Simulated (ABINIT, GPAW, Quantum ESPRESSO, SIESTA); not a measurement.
**One structure in several programs: AlNi (Pm-3m, 2 atoms in the cell)**

Self-consistent single point.

```
AlNi
1.0
    2.85971     0.00000     0.00000
    0.00000     2.85971     0.00000
    0.00000     0.00000     2.85971
Al Ni
1 1
Direct
  0.50000   0.50000   0.50000
  0.00000   0.00000   0.00000
```

All programs got the same cell, k-point mesh and kind of occupations (in SIESTA's words: PAO.EnergyShift = 0.005 Ry; MeshCutoff = 300 Ry; OccupationFunction = MP; OccupationMPOrder = 0); potentials, basis and cutoffs are each program's usual ones.

| code | model | pressure (GPa) | k-points | cutoff |
|---|---|---|---|---|
| SIESTA | GGA PBE, numerical atomic orbitals DZP, PseudoDojo PBE standard norm-conserving potentials (rewritten from UPF to PSML) | 4.80 | 1688 | grid 300 Ry |
| Quantum ESPRESSO | PBE, PseudoDojo standard norm-conserving (PBE) pseudopotentials | 5.86 | 120 | 100 Ry |
| GPAW | PBE, GPAW PAW datasets PBE (gpaw-data 1.0.1) | 7.02 | 120 | 850 eV |
| ABINIT | PBE, PAW (JTH v2.0 PBE PAW) | -0.10 | 120 | 60 Ry |

The spread over the programs that give each value: pressure within 7.12 GPa. Most of this comes from ABINIT's value, which stands apart from the other three (4.80 to 7.02 GPa). It should not be read as the PBE pressure of this cell: the convergence of its stress with the cutoff was not tested.

The starting cell comes from a database of computed structures (which also holds hypothetical and non-ambient phases and stackings), without a prior relaxation at this level. On SIESTA's run: Spin polarisation is off. Values carry the incompleteness of an atom-centred basis. In the base run, with a pressure of about 5 GPa the cell is away from its equilibrium volume at this level.

### Question
Why do the programs differ, and what cannot be compared?

### Answer
Differences of this kind can come from the potentials, where these differ, and from what each basis and cutoff leave unconverged. ABINIT's near-zero pressure is a numerical outlier and no sign that the cell is at its PBE equilibrium volume; these single runs don't show its cause. The valence holds different numbers of electrons (SIESTA 21, Quantum ESPRESSO 21, GPAW 19, ABINIT 21). The zero of total energies and Fermi levels follows the potentials and each program's conventions, so they are not compared here. SIESTA uses small atom-centred bases, whose incompleteness enters pressures, forces and empty levels differently from a plane-wave cutoff. The programs reduce the same mesh by symmetry to different extents, which changes the work and not the result.

Left out of this page: Elk and FLEUR (not drawn, or without a comparable value).
